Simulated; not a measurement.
Surface energy of faces of silicon in PBE and in LDA, in the program (plane waves, PAW). Symmetric slabs relaxed with PBE from ideal cuts in 1x1 cells (the lowest computed cut and spin start of each face; real faces may reconstruct in larger cells); LDA values are single points on them, with the bulk at the same level. No spin-orbit coupling, no U.

```csv
face,PBE (J/m²),LDA (J/m²)
(100),2.15,2.34
(110) (top atoms held level by symmetry; free ones can buckle and lower the energy),1.75,1.86
(111),1.57,1.68
(210),1.49,1.68
(211) (like top atoms buckled by 0.7 Å),1.68,?
(221),1.54,1.67
(310) (4 Si–Si bonds formed),1.49,1.64
(311) (2 Si–Si bonds formed),1.51,1.63
(320) (2 Si–Si bonds formed),1.45,1.64
```

Q: Fit a straight line y = a·x + b by least squares to the 8 complete rows (x: PBE (J/m²); y: LDA (J/m²)).

A: the means are x̄ = 1.6187 and ȳ = 1.7675; Σ(x − x̄)² = 0.38149 and Σ(x − x̄)(y − ȳ) = 0.39237, so a = 1.029 and b = ȳ − a·x̄ = 0.103. The largest residual is 0.046.

Q: What does the line predict for the withheld row, (211) (like top atoms buckled by 0.7 Å), and what did the calculation give?

A: the line gives 1.83; the calculation gave 1.84, a miss of 0.01, of the size of the fitted rows' scatter and rounding.

The program is a code for electronic structure.
